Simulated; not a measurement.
Consider a 20-atom cell of (Ba,Sr)TiO3 started in the tetragonal polar perovskite structure, site fractions Ba 0.500, Sr 0.500, short-range order 0.00 in the first shell of the mixed sites (0 is random, a negative value favours unlike neighbours), space group Amm2 at the end, an ordered arrangement that its symmetry holds. Its start:

```yaml
crystal:
  lattice:
    - [3.95398, 3.94874, 4.17248]
    - [-3.95398, 3.94874, -4.17248]
    - [-3.95399, 3.94874, 4.17248]
  atoms:
    - { symbol: Ti, position: [0.50314, 0.46731, 0.53583] }
    - { symbol: Ti, position: [0.49686, 0.96104, 0.03583] }
    - { symbol: Ti, position: [0.00314, 0.46731, 0.03583] }
    - { symbol: Ti, position: [0.99686, 0.96104, 0.53583] }
    - { symbol: Sr, position: [0.00000, 0.45671, 0.54329] }
    - { symbol: Ba, position: [0.00000, 0.97417, 0.02583] }
    - { symbol: Sr, position: [0.50000, 0.45671, 0.04329] }
    - { symbol: Ba, position: [0.50000, 0.97417, 0.52583] }
    - { symbol: O, position: [0.24786, 0.48763, 0.76023] }
    - { symbol: O, position: [0.25214, 0.99191, 0.26023] }
    - { symbol: O, position: [0.74786, 0.48763, 0.26023] }
    - { symbol: O, position: [0.75214, 0.99191, 0.76023] }
    - { symbol: O, position: [0.25000, 0.23564, 0.51436] }
    - { symbol: O, position: [0.25000, 0.74535, 0.00465] }
    - { symbol: O, position: [0.75000, 0.23564, 0.01436] }
    - { symbol: O, position: [0.75000, 0.74535, 0.50465] }
    - { symbol: O, position: [0.51299, 0.25801, 0.75498] }
    - { symbol: O, position: [0.48701, 0.73203, 0.25498] }
    - { symbol: O, position: [0.01299, 0.25801, 0.25498] }
    - { symbol: O, position: [0.98701, 0.73203, 0.75498] }
```

Levels used, each named beside its values: PBE (plane waves to 420 eV, PAW); HSE06 (plane waves to 420 eV, PAW). Geometries and values that name no level are of the first. No spin–orbit coupling; the runs are not spin-polarised; PBE gaps are too small against experiment. Its k-point mesh 4×4×4, Fermi–Dirac width 0.01 eV. HSE06 ran on meshes of its own (3×3×3); its edges and gaps are taken over the mesh and over extra points off it, mostly where PBE has its edges.

### Question
Predict the alloy's volume, bond lengths and gap.

### Answer
The volume per atom is 12.86 Å³ and the O–Ti bonds comes out as 2.012 Å on average, from 1.823 to 2.309 (24). The O–Sr bonds comes out as 2.829 Å on average, from 2.673 to 3.060 (24), the Ba–O bonds is 2.850 Å on average, from 2.751 to 2.928 (24) and the Ba–Ti bonds comes out as 3.472 Å on average, from 3.433 to 3.512 (16). The PBE gap over the mesh and listed points off it is 1.89 eV. The HSE06 gap (3×3×3 mesh) comes out as 3.34 eV.
